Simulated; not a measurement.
# (PbZrO3)1/(SrSnO3)4 cubic perovskite (001) superlattice on KTaO3 (PbZrO3 and SrSnO3 held in this type, which need not be the stable form; untilted, as the cell's symmetry holds it, where a distortion can lie lower; ending in P4mm with a mean c/a of 1.05, so no longer cubic)

A (001) superlattice of 1 unit cells of PbZrO3 and 4 of SrSnO3 (both in the cubic perovskite type), in-plane lattice that of KTaO3; the cell holds Pb1O15Zr1Sr4Sn4 (PbZrO3 and SrSnO3 held in this type, which need not be the stable form; untilted, as the cell's symmetry holds it, where a distortion can lie lower; ending in P4mm with a mean c/a of 1.05, so no longer cubic).

Calculation: PBE (plane waves to 420 eV, PAW). No spin–orbit coupling; with elements this heavy it can move edges by tenths of an eV. Its k-point mesh 6×6×1, Fermi–Dirac width 0.01 eV.

The period comes out as 21.07 Å. The in-plane lattice vector comes out as 4.025 Å, the strain of bulk PbZrO3 held on this lattice, in plane and along the normal comes out as -3.86 %, then +2.66 % and the strain of bulk SrSnO3 held on this lattice, in plane and along the normal comes out as -2.01 %, then +1.18 %. The PBE gap of the superlattice over the mesh and listed points off it is 1.42 eV.

```xyz
25
Lattice="4.0246 0.0000 0.0000 0.0000 4.0246 0.0000 0.0000 0.0000 21.0740" Properties=species:S:1:pos:R:3 pbc="T T T"
Pb     0.0000     0.0000    -0.2025
O      2.0123     2.0123    -0.0223
Zr     2.0123     2.0123     2.0829
O      2.0123     0.0000     2.3127
O      0.0000     2.0123     2.3127
Sr     0.0000     0.0000     4.1234
O      2.0123     2.0123     4.2948
Sn     2.0123     2.0123     6.3270
O      2.0123     0.0000     6.4876
O      0.0000     2.0123     6.4876
Sr     0.0000     0.0000     8.2926
O      2.0123     2.0123     8.4862
Sn     2.0123     2.0123    10.5244
O      2.0123     0.0000    10.6889
O      0.0000     2.0123    10.6889
Sr     0.0000     0.0000    12.4885
O      2.0123     2.0123    12.6828
Sn     2.0123     2.0123    14.7213
O      2.0123     0.0000    14.8838
O      0.0000     2.0123    14.8838
Sr     0.0000     0.0000    16.6773
O      2.0123     2.0123    16.8803
Sn     2.0123     2.0123    18.9238
O      2.0123     0.0000    19.0468
O      0.0000     2.0123    19.0468
```
